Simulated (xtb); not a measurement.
xtb 6.7.1, GFN2-xTB: Sc(Cp)2(amdMe) (CC1[N](C)[Sc+2]<-[N]=1C.c1cc[cH-]c1.c1cc[cH-]c1), 36 atoms. The geometry is a generated start, not checked to be a minimum at this level.

- method: GFN2-xTB
- --acc: 1 (default)
- --etemp (K): 300 (default)
- detailed input (--input): none: ANC optimiser, Lindh (1995) Hessian, microcycle=20, maxdispl=1.0, hlow=0.01 (default)
- basis functions: 93
- valence electrons: 88

Charge 0 and multiplicity 1 are set for this test and not shown to be the ground state.

The structure is relaxed from this start with --opt LEVEL for the levels crude, sloppy, loose, lax, normal, tight, vtight, extreme, once each. Up to the end of the extreme run atoms move by at most 0.64 Å along an axis.

### Question
What is the loosest level that ends within 1 meV of the extreme run, and how many cycles does it take?

### Answer
vtight: 63 cycles against 67, ending 0.0030 meV above.

```tsv
level	cycles	energy above the extreme run (meV)	gradient norm (eV/Å)
crude	1	14	0.17
sloppy	1	14	0.17
loose	1	14	0.17
lax	7	8.1	0.11
normal	22	2.7	0.012
tight	23	2.6	0.013
vtight	63	under 0.01	0.0027
extreme	67	—	0.0020
```
